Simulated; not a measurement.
# Several settings converged on a (110) slab of Nb (cut from a parent of space group no. 229; 4 atoms in the cell)

```
CELL_PARAMETERS angstrom
      2.87217     0.00000     0.00000
     -3.82956     2.70791     0.00000
      0.00000     0.00000    21.03530
ATOMIC_POSITIONS crystal
  Nb 0.00000 0.00000 0.33277
  Nb 0.00000 0.50000 0.44426
  Nb 0.00000 0.00000 0.55574
  Nb 0.00000 0.50000 0.66723
```

Base method: PBE (plane waves, PAW).

Base settings: basis.ecutwfc = 420 eV; kpoints.mp_grid.grid = 13 13 1; hamiltonian.xc = pbe; hamiltonian.pseudopotentials = {kind: paw} (the program's default PAW files); scf.occupations.method = fermi_dirac; scf.occupations.width = 0.1 eV.

The count of work is k-points × plane waves × bands × iterations; it is no time. 

**The plane-wave cutoff**

The mesh stays at the base's, so the ladder's end is converged at best in this setting alone.

Only quantities that move along the ladder and can be compared are tabulated.

| basis.ecutwfc | free energy less the last step's (meV/atom) | largest difference of a force vector from the last step's (eV/Å) | count of work / last |
|---|---|---|---|
| 210 eV | 1595.84 | 0.184 | 0.13 |
| 250 eV | 324.47 | 0.010 | 0.16 |
| 295 eV | 42.40 | 0.004 | 0.21 |
| 355 eV | 2.21 | 0.001 | 0.28 |
| 420 eV | 0.63 | 0.000 | 0.36 |
| 505 eV | 0.07 | 0.000 | 0.47 |
| 630 eV | 0.03 | 0.000 | 0.66 |
| 840 eV | 0.00 | 0.000 | 1.0 |

Coarsest basis.ecutwfc that holds the free energy within 0.5 meV/atom of the last step, with all finer ones: 505 eV; the step before is off by 0.63 meV/atom.

Coarsest basis.ecutwfc that holds the forces within 0.02 eV/Å of the last step, with all finer ones: 250 eV, at 0.16 of the last step's count of work; the step before is off by 0.18 eV/Å.

**The depth of the relaxed slab**

On a (110) slab of Nb (cut from a parent of space group no. 229; 1 atoms in the cell), and deeper slabs.

In this ladder: relax = atoms; relax.f_tol = 0.02 eV/Å.

Surface energy = (E_slab − N e_bulk)/2A, with e_bulk from the bulk crystal on its finest mesh (560 k-points); errors per atom of slab and bulk, whose meshes differ, grow with N.

The mesh stays at the base's, so the ladder's end is converged at best in this setting alone.

Only quantities that move along the ladder and can be compared are tabulated.

```csv
atoms,surface energy (J/m²),relaxation steps
1,2.640,1
2,2.108,5
3,2.122,4
5,2.098,5
```

Smallest size that holds the surface energy within 0.1 J/m² of the last step, with all finer ones: 2; the step before is off by 0.54 J/m².

On the base run: the starting cell has typed, rounded lattice constants, without a prior relaxation at this level. The slab is cut from that crystal, and its faces are unrelaxed. Its lattice was rescaled by up to half a per cent. Spin polarisation is off.

Keys are those of the program.
